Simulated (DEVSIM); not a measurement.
System: Ru/Ta2O5/SiO2/p-Si capacitor, at 250 K.

| layer (left to right) | material | thickness (nm) | Na (cm⁻³) |
|---|---|---|---|
| 1 | Ta2O5 | 27.0 | - |
| 2 | SiO2 | 1.10 | - |
| 3 | Si | 2600 | 2.4e15 |

Metal gate on the left, work function 4.7 eV. Fixed charge at the semiconductor interface 4.3e10 cm⁻² (in units of +e); no interface traps.

Constants are typed, rounded textbook-type inputs, not results; the design itself was drawn at random and stands for no fabricated device. Values at 300 K; Nc and Nv go as T^1.5, mobilities as T to minus their exponent, the gap by Varshni's rule with the affinity fixed.

| parameter | Ta2O5 | SiO2 | Si |
|---|---|---|---|
| gap (eV) | 4.4 | 9 | 1.124 |
| affinity (eV) | 3.3 | 0.9 | 4.05 |
| permittivity | 24 | 3.9 | 11.7 |
| Nc (cm⁻³) | - | - | 2.86e19 |
| Nv (cm⁻³) | - | - | 3.1e19 |
| Varshni α (eV/K) | - | - | 0.000473 |
| Varshni β (K) | - | - | 636 |

Model (solved in DEVSIM): 1D Poisson equation in equilibrium, Boltzmann statistics, complete ionisation; no quantum confinement or tunnelling. Metal contacts follow the ideal Schottky-Mott rule: no Fermi-level pinning, no interface dipoles.

Q: Tabulate band edges, carrier densities and field at 0.3 V on the gate.

A: Energies count from the Fermi level of the right contact; mesh points crowd at the junctions.

| x (μm) | Ec (eV) | Ev (eV) | n (cm⁻³) | p (cm⁻³) | field (V/cm) |
|---|---|---|---|---|---|
| 0.000 | 1.100 | -3.300 | < 1e2 | < 1e2 | 6600 |
| 0.001662 | 1.101 | -3.299 | < 1e2 | < 1e2 | 6600 |
| 0.005493 | 1.104 | -3.296 | < 1e2 | < 1e2 | 6600 |
| 0.01350 | 1.109 | -3.291 | < 1e2 | < 1e2 | 6600 |
| 0.02342 | 1.115 | -3.285 | < 1e2 | < 1e2 | 6600 |
| 0.02617 | 1.117 | -3.283 | < 1e2 | < 1e2 | 6600 |
| 0.02733 | 3.519 | -5.481 | < 1e2 | < 1e2 | 40000 |
| 0.02831 | 0.373 | -0.764 | 6.7e11 | 9500 | 20000 |
| 0.03037 | 0.377 | -0.759 | 5.5e11 | 12000 | 20000 |
| 0.03550 | 0.387 | -0.749 | 3.5e11 | 19000 | 20000 |
| 0.04831 | 0.412 | -0.724 | 1.1e11 | 60000 | 19000 |
| 0.09688 | 0.502 | -0.634 | 1.7e9 | 3800000 | 18000 |
| 0.2015 | 0.665 | -0.471 | 860000 | 7.5e9 | 14000 |
| 0.4625 | 0.896 | -0.240 | < 1e2 | 3.4e14 | 4200 |
| 1.454 | 0.938 | -0.198 | < 1e2 | 2.4e15 | ≈ 0 |
| 2.142 | 0.938 | -0.198 | < 1e2 | 2.4e15 | ≈ 0 |
| 2.434 | 0.938 | -0.198 | < 1e2 | 2.4e15 | ≈ 0 |
| 2.551 | 0.938 | -0.198 | < 1e2 | 2.4e15 | ≈ 0 |
| 2.606 | 0.938 | -0.198 | < 1e2 | 2.4e15 | ≈ 0 |
| 2.620 | 0.938 | -0.198 | < 1e2 | 2.4e15 | ≈ 0 |
| 2.625 | 0.938 | -0.198 | < 1e2 | 2.4e15 | ≈ 0 |
| 2.628 | 0.938 | -0.198 | < 1e2 | 2.4e15 | ≈ 0 |
